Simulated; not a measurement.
```yaml
crystal:
  lattice:
    - [9.42079, 0.00000, 0.00000]
    - [0.00000, 4.71039, 0.00000]
    - [0.00000, 0.00000, 39.81866]
  atoms:
    - { symbol: In, position: [0.00000, 0.00000, 0.99944] }
    - { symbol: Sn, position: [0.50000, 0.00000, 0.00284] }
    - { symbol: Sn, position: [0.24291, 0.00000, 0.04192] }
    - { symbol: Sn, position: [0.75709, 0.00000, 0.04192] }
    - { symbol: Sn, position: [0.25388, 0.50000, 0.08336] }
    - { symbol: Sn, position: [0.74612, 0.50000, 0.08336] }
    - { symbol: Sn, position: [0.00000, 0.50000, 0.12445] }
    - { symbol: Sn, position: [0.50000, 0.50000, 0.12623] }
    - { symbol: Sn, position: [0.00000, 0.00000, 0.16624] }
    - { symbol: Sn, position: [0.50000, 0.00000, 0.16758] }
    - { symbol: Sn, position: [0.24828, 0.00000, 0.20874] }
    - { symbol: Sn, position: [0.75172, 0.00000, 0.20874] }
    - { symbol: Sn, position: [0.24875, 0.50000, 0.25044] }
    - { symbol: Sn, position: [0.75125, 0.50000, 0.25044] }
    - { symbol: Sn, position: [0.00000, 0.50000, 0.29260] }
    - { symbol: Sn, position: [0.50000, 0.50000, 0.29171] }
    - { symbol: Sn, position: [0.00000, 0.00000, 0.33456] }
    - { symbol: Sn, position: [0.50000, 0.00000, 0.33342] }
    - { symbol: Sn, position: [0.25228, 0.00000, 0.37560] }
    - { symbol: Sn, position: [0.74772, 0.00000, 0.37560] }
    - { symbol: Sn, position: [0.24695, 0.50000, 0.41766] }
    - { symbol: Sn, position: [0.75305, 0.50000, 0.41766] }
    - { symbol: Sn, position: [0.00000, 0.50000, 0.45947] }
    - { symbol: Sn, position: [0.50000, 0.50000, 0.45874] }
    - { symbol: In, position: [0.00000, 0.00000, 0.49946] }
    - { symbol: Sn, position: [0.50000, 0.00000, 0.50103] }
    - { symbol: Sb, position: [0.24836, 0.00000, 0.54299] }
    - { symbol: Sb, position: [0.75164, 0.00000, 0.54299] }
    - { symbol: In, position: [0.25385, 0.50000, 0.58488] }
    - { symbol: In, position: [0.74615, 0.50000, 0.58488] }
    - { symbol: Sb, position: [0.00000, 0.50000, 0.62530] }
    - { symbol: Sb, position: [0.50000, 0.50000, 0.62718] }
    - { symbol: In, position: [0.00000, 0.00000, 0.66718] }
    - { symbol: In, position: [0.50000, 0.00000, 0.66856] }
    - { symbol: Sb, position: [0.24830, 0.00000, 0.70930] }
    - { symbol: Sb, position: [0.75170, 0.00000, 0.70930] }
    - { symbol: In, position: [0.24872, 0.50000, 0.75081] }
    - { symbol: In, position: [0.75128, 0.50000, 0.75081] }
    - { symbol: Sb, position: [0.00000, 0.50000, 0.79275] }
    - { symbol: Sb, position: [0.50000, 0.50000, 0.79186] }
    - { symbol: In, position: [0.00000, 0.00000, 0.83428] }
    - { symbol: In, position: [0.50000, 0.00000, 0.83321] }
    - { symbol: Sb, position: [0.25226, 0.00000, 0.87534] }
    - { symbol: Sb, position: [0.74774, 0.00000, 0.87534] }
    - { symbol: In, position: [0.24730, 0.50000, 0.91673] }
    - { symbol: In, position: [0.75270, 0.50000, 0.91673] }
    - { symbol: Sb, position: [0.00000, 0.50000, 0.95829] }
    - { symbol: Sb, position: [0.50000, 0.50000, 0.95885] }
```

All values below come from PBE (plane waves to 420 eV, PAW). Scalar-relativistic, without spin–orbit coupling; with elements this heavy it can move edges by tenths of an eV. Its k-point mesh 4×7×1, Fermi–Dirac width 0.01 eV.

### Question
This cell holds two materials in layers. Name them, and give its gap.

### Answer
A (001) superlattice of 6 double layers of Sn and 6 of InSb (both in the zinc blende type), in-plane lattice that of Sn; at each interface one plane holds the two cations half and half, in a 2x1 pattern; the cell holds In12Sn24Sb12.
| Property | Value |
|---|---|
| strain of bulk InSb held on this lattice, in plane and along the normal | +0.38 %, then -0.54 % |
| PBE gap of the superlattice over the mesh and listed points off it | closed, bands overlapping by 0.1 eV |
| slope of the mean potential energy in Sn | -0.5 MV/cm × e |
| slope of the mean potential energy in InSb | +0.3 MV/cm × e |
